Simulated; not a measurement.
Step 5 of a relaxation of a melt-quenched model of amorphous Si30N40Na. It is a model cell: composition and starting density were chosen by hand, and all elements were melted together.

```
NaN40Si30
1.0
    9.29738     0.00000     0.00000
    0.00000     9.29738     0.00000
    0.00000     0.00000     9.29738
Si N Na
30 40 1
Direct
  0.46014   0.60172   0.67057
  0.14685   0.83266   0.00829
  0.97084   0.96575   0.20302
  0.70024   0.76381   0.54827
  0.08899   0.62387   0.21996
  0.84984   0.60905   0.79184
  0.42214   0.40530   0.36603
  0.37424   0.11444   0.29585
  0.55055   0.18584   0.57489
  0.06146   0.45575   0.84450
  0.17810   0.51834   0.53843
  0.15332   0.98179   0.50315
  0.82323   0.19291   0.40186
  0.19575   0.19434   0.02664
  0.78692   0.71339   0.09689
  0.69833   0.86913   0.88940
  0.65477   0.97759   0.23673
  0.77218   0.04895   0.69733
  0.11163   0.31801   0.32201
  0.32220   0.51499   0.02797
  0.67014   0.44582   0.55841
  0.46485   0.91263   0.51599
  0.03679   0.22956   0.63519
  0.00016   0.76957   0.45103
  0.58425   0.46400   0.05419
  0.53314   0.14073   0.98840
  0.82903   0.51471   0.31024
  0.75694   0.30129   0.83085
  0.16573   0.74484   0.73477
  0.30603   0.04267   0.77175
  0.77845   0.86873   0.69376
  0.99995   0.45590   0.24119
  0.73536   0.59372   0.64690
  0.64997   0.04312   0.86586
  0.22551   0.20712   0.21585
  0.31911   0.96576   0.40493
  0.00434   0.21991   0.44531
  0.03732   0.64563   0.82454
  0.71860   0.11270   0.53159
  0.27687   0.61293   0.66449
  0.18291   0.39049   0.97205
  0.81610   0.07804   0.24687
  0.64202   0.29569   0.98506
  0.47157   0.23089   0.40927
  0.83643   0.68691   0.41247
  0.08533   0.40542   0.66316
  0.62156   0.32213   0.68893
  0.96763   0.76608   0.14317
  0.50478   0.07264   0.16557
  0.87346   0.43941   0.86421
  0.47251   0.55067   0.91980
  0.02965   0.93531   0.37260
  0.76235   0.37526   0.41058
  0.89116   0.17966   0.75427
  0.76175   0.70312   0.91658
  0.24795   0.86791   0.84770
  0.09013   0.00453   0.05981
  0.08278   0.83699   0.60378
  0.45324   0.04694   0.65111
  0.35030   0.14171   0.92354
  0.60758   0.88325   0.39712
  0.22296   0.66989   0.09259
  0.24465   0.40330   0.41554
  0.51663   0.76689   0.61818
  0.68050   0.86210   0.09575
  0.43557   0.45020   0.17729
  0.71996   0.55429   0.16212
  0.13069   0.64976   0.40112
  0.17307   0.10439   0.64940
  0.50643   0.51034   0.49877
  0.44335   0.73391   0.24162
```

Calculation: PBE, scalar-relativistic without spin-orbit coupling (plane waves to 420 eV, PAW). Sampling: the zone centre alone; Fermi-Dirac width 0.02 eV; collinear spin, started from a total moment of 1 μB (at the end a net moment of 1.0 μB).

**Question.** Predict the force on each atom.

**Answer.** 
```csv
atom,Fx,Fy,Fz
Si1,-0.19,0.07,0.04
Si2,0.15,-0.15,-0.12
Si3,0.07,0.03,-0.06
Si4,0.04,0.02,-0.01
Si5,0.09,0.05,-0.02
Si6,-0.06,-0.05,0.26
Si7,-0.02,0.09,-0.04
Si8,-0.11,0.04,-0.07
Si9,-0.07,-0.08,-0.01
Si10,-0.03,-0.12,-0.01
Si11,0.00,0.15,0.06
Si12,0.08,0.05,-0.02
Si13,0.01,-0.04,0.01
Si14,-0.33,-0.07,-0.09
Si15,-0.08,-0.04,-0.11
Si16,-0.05,0.11,0.15
Si17,-0.19,0.00,0.03
Si18,-0.12,-0.03,-0.02
Si19,0.04,-0.10,-0.12
Si20,-0.12,-0.07,-0.06
Si21,0.07,-0.03,-0.02
Si22,0.06,-0.02,-0.02
Si23,-0.05,-0.07,0.04
Si24,0.05,0.00,0.01
Si25,0.08,-0.01,0.04
Si26,-0.08,-0.08,-0.11
Si27,0.01,0.04,-0.04
Si28,-0.03,-0.03,-0.04
Si29,0.14,0.10,-0.03
Si30,-0.09,0.02,-0.01
N31,0.02,-0.02,0.01
N32,-0.04,-0.05,-0.02
N33,-0.05,0.00,0.05
N34,0.02,-0.02,-0.01
N35,0.05,-0.04,-0.10
N36,-0.06,0.01,0.07
N37,0.00,0.02,0.05
N38,-0.18,-0.02,0.03
N39,-0.01,0.00,0.01
N40,0.04,-0.12,-0.04
N41,0.29,0.33,0.11
N42,0.08,0.04,-0.02
N43,0.00,0.07,0.04
N44,0.06,0.03,0.06
N45,-0.05,-0.04,0.06
N46,0.01,0.09,-0.03
N47,0.03,0.00,0.03
N48,0.01,-0.07,0.12
N49,0.09,-0.03,0.01
N50,0.06,0.01,0.01
N51,0.01,0.03,-0.09
N52,0.01,-0.01,-0.06
N53,-0.03,0.00,-0.03
N54,0.07,0.04,-0.05
N55,-0.04,-0.06,-0.28
N56,-0.03,0.02,0.01
N57,-0.06,-0.06,0.23
N58,0.07,0.06,-0.05
N59,0.01,-0.02,-0.05
N60,0.28,0.01,0.21
N61,-0.03,0.01,0.02
N62,-0.05,0.05,0.08
N63,0.13,-0.11,0.02
N64,0.06,0.12,-0.01
N65,0.06,0.10,-0.05
N66,-0.02,0.09,-0.01
N67,0.02,-0.03,0.14
N68,-0.02,-0.02,-0.02
N69,-0.03,-0.07,-0.11
N70,-0.06,-0.13,0.07
Na71,0.00,0.00,-0.03
```
(forces in eV/Å)
